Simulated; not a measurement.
PbI2 (P6₃mc, No. 186, 12 atoms in the cell; start mp-567542)

Level of theory: PBE-D3(BJ) (PAW).

Cell: relaxed at this level.

```json
{
  "interlayer_binding_energy": "12.5 meV/Å²",
  "layer_repeat_distance": "6.993 Å"
}
```

Note: a polar monolayer was run without dipole correction; the relaxation could not lower the start's symmetry, so the cell can be a saddle point above a distorted one.

Spin–orbit coupling is not included; it can shift volumes and moduli of such heavy elements.

Static lattice: no zero-point or thermal effects.

Computing time: very roughly 13 core-minutes.

A start named mp-… is a Materials Project structure, which need not be a measured phase.

The program is an electronic-structure code.
